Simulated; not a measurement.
Results of r²SCAN (PAW) for WSe2 (P-3m1, No. 164, 12 atoms in the cell; a film of four layers with vacuum between its periodic images, not a bulk crystal; start mp-1028698; a measured phase of this formula has another space group).

Numerical settings: plane-wave cutoff 560 eV, 12×12×1 k mesh (along the axes of the cell as run), Fermi–Dirac smearing 0.01 eV, no spin polarisation, scalar-relativistic PAW data made under PBE.

Cell (relaxed at this level):

```cif
data_Se8W4
_chemical_formula_sum 'W4 Se8'
_space_group_name_H-M_alt 'P-3m1'
_space_group_IT_number 164
_space_group_name_Hall '-P 3 2"'
_cell_length_a 3.31506
_cell_length_b 3.31506
_cell_length_c 36.55112
_cell_angle_alpha 90.000
_cell_angle_beta 90.000
_cell_angle_gamma 120.000
loop_
_atom_site_label
_atom_site_type_symbol
_atom_site_symmetry_multiplicity
_atom_site_Wyckoff_symbol
_atom_site_fract_x
_atom_site_fract_y
_atom_site_fract_z
_atom_site_occupancy
W1 W 2 d 0.33333 0.66667 0.09376 1
W2 W 2 d 0.66667 0.33333 0.28132 1
Se1 Se 2 d 0.66667 0.33333 0.04830 1
Se2 Se 2 d 0.33333 0.66667 0.32675 1
Se3 Se 2 d 0.33333 0.66667 0.23586 1
Se4 Se 2 d 0.66667 0.33333 0.13922 1
```

Question: Give the computed band gap, smallest direct gap on the k points sampled and direct gap at Γ.

Answer: 
- band gap: 1.44 eV
- smallest direct gap on the k points sampled: 1.60 eV
- direct gap at Γ: 2.90 eV

Note: the level has no dispersion term, so the spacing of the four layers within the film rests on weak binding.

Spin–orbit coupling is not included.

Static lattice: no zero-point or thermal effects.

A start named mp-… is a Materials Project structure, which need not be a measured phase.

The program is a code for electronic structure.
